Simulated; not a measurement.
The parent structure is BaTiO$_{3}$ in the cubic perovskite structure (space group Pm-3m, No. 221; a = 3.9699 Å). Axes: x, y, z lie along the cube axes.

All numbers come from PBEsol (plane waves to 420 eV, PAW, without spin-orbit coupling).

Before the change:

The band gap is 1.82 eV.

Perturbation: compressive biaxial strain of 1.80 % in the plane normal to [001], as in epitaxy on a mismatched substrate; the out-of-plane cell vector relaxes, while symmetry (P4/mmm) keeps the atoms on their centrosymmetric sites, so no polar displacement can form.

Task: What happens to the band gap?

Result: The band gap drops by 0.03 eV (1.82 eV → 1.79 eV).

Task: Estimate the effect on the out-of-plane strain.

Result: The out-of-plane strain is +1.32 %.

Task: Estimate the effect on the energy relative to the base.

Result: The energy goes up by 9.4 meV/atom.

Stability against distortions was not tested. All final runs are without spin polarisation. Many cubic perovskites are stable only at high temperature; tilts and polar distortions were not tested. This is not the structure that BaTiO3 has at room temperature and ambient pressure.

The program is an electronic-structure code.
